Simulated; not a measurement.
Consider a (001) superlattice of 8 double layers of ZnSe and 2 of HgS (both in the zinc blende type), in-plane lattice that of Ge; the cell holds Zn8Se8Hg2S2; its two interfaces are unlike, and offsets are their mean (HgS held in this type, which need not be the stable form).

Levels used, each named beside its values: PBE (plane waves to 420 eV, PAW); HSE06 (plane waves to 420 eV, PAW). Geometries and values that name no level are of the first. Scalar-relativistic, without spin–orbit coupling; with elements this heavy it can move edges by tenths of an eV. Its k-point mesh 8×8×1, Fermi–Dirac width 0.01 eV. HSE06 ran on meshes of its own (4×4×1); its edges and gaps are taken over the mesh and over extra points off it, mostly where PBE has its edges.

Predict its period and gap.


```
Item                                                                                     Value
-----------------------------------------------------------------------  ---------------------
period                                                                                 29.07 Å
in-plane lattice vector                                                                4.078 Å
strain of bulk ZnSe held on this lattice, in plane and along the normal  +0.59 %, then -0.68 %
strain of bulk HgS held on this lattice, in plane and along the normal   -3.76 %, then +5.35 %
PBE gap of the superlattice over the mesh and listed points off it                     0.49 eV
HSE06 gap of the superlattice over the mesh and listed points off it                   1.37 eV
```
